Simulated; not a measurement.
Consider SnS in the GeS type structure (space group Pnma, No. 62).

```yaml
crystal:
  lattice:
    - [10.91161, 0.00000, 0.00000]
    - [0.00000, 3.95337, 0.00000]
    - [0.00000, 0.00000, 4.11206]
  atoms:
    - { symbol: Sn, position: [0.61722, 0.75000, 0.59282] }
    - { symbol: Sn, position: [0.88278, 0.25000, 0.09282] }
    - { symbol: Sn, position: [0.38278, 0.25000, 0.40718] }
    - { symbol: Sn, position: [0.11722, 0.75000, 0.90718] }
    - { symbol: S, position: [0.35513, 0.75000, 0.97618] }
    - { symbol: S, position: [0.14487, 0.25000, 0.47618] }
    - { symbol: S, position: [0.64487, 0.25000, 0.02382] }
    - { symbol: S, position: [0.85513, 0.75000, 0.52382] }
```

Level of theory: PBEsol-D3(BJ), PAW, 420 eV (no spin-orbit coupling).

Base values:

```
Item                   Value
-------------------  -------
Band gap             0.30 eV
Smallest direct gap  0.79 eV
```

It is then changed as follows: a free-standing slab of 1 layer (4 atoms, 4 a layer) is cut normal to the stacking axis, with 15 Å of vacuum and the in-plane cell relaxed.

**Question.** What happens to the excess energy per area of both faces, electron mass, band gap and smallest direct gap?

**Answer.** The excess energy per area of both faces (slab less bulk energy over the cell's area: twice a surface energy) comes out as 0.94 J/m²; the electron mass (in plane) is 0.90 mₑ (at Γ); the band gap grows by 0.92 eV to 1.22 eV; the smallest direct gap increases by 0.539 eV, from 0.79 eV to 1.32 eV.

The excess energy carries the mismatch between the slab's and the bulk's meshes. Masses are band curvatures over ±0.01 Å⁻¹ around the edge. Stability against distortions was not tested.
